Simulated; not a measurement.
# NbN under a change: 1 layer

Base system: NbN in the rock salt structure (space group Fm-3m, No. 225; a = 4.411 Å). Axes: x, y, z lie along the cube axes.

Modification: a free-standing slab of 1 layer (2 atoms, 2 a layer) is cut normal to the z axis, with 15 Å of vacuum and the in-plane cell held at bulk; forces were under the threshold from the start, so the atoms kept their bulk positions.

All numbers come from r2SCAN (PAW; 500 eV plane waves; no spin-orbit coupling). Γ-centred 15×15×1 mesh, Fermi–Dirac width 0.05 eV, for the changed cell.

```json
[
 {"quantity": "layer's space group (with vacuum)", "base": "–", "changed": "P4/mmm (No. 123)", "shift": "–"},
 {"quantity": "shortest interatomic distance", "base": "2.206 Å", "changed": "2.206 Å", "shift": "0.000 Å"},
 {"quantity": "band gap", "base": "zero", "changed": "zero", "shift": "–"}
]
```

Cost of the whole job for the changed cell (relaxation, final SCF and bands): roughly 40 core-seconds.

Whether these cells are dynamically stable was not tested. All final runs are without spin polarisation.
